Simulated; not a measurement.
Base system: GeS in the GeS type structure (space group Pnma, No. 62; a = 10.661 Å, b = 3.681 Å, c = 4.356 Å; layered, stacked along the Cartesian x axis).

All numbers come from PBE-D3(BJ) (PAW, no spin-orbit coupling).

Free-standing slabs (4 atom(s) a layer) normal to the stacking axis with 15 Å of vacuum; in-plane cell relaxed.

One change was made to it. Results:

The band gap grows by 0.28 eV, from 1.24 eV to 1.52 eV; the in-plane lattice parameter a drops by 0.005 Å (3.681 Å → 3.676 Å); the excess energy per area of both faces (slab less bulk energy over the cell's area: twice a surface energy) comes out as 0.58 J/m²; the gap character amounts to direct at Γ.

Problem. Which change produced these results?
(A) 1 layer
(B) 2 layers
(C) 3 layers

Solution. B, 2 layers. For comparison, the band gap in the other runs: 1 layer gives 1.59 eV; 3 layers gives 1.43 eV.

The excess energy carries the mismatch between the slab's and the bulk's meshes. No phonon test of stability was made. The program warned that a D3 coordination switch lies within reach, so dispersion energies are less smooth here. k-point labels follow each cell's own Brillouin zone.
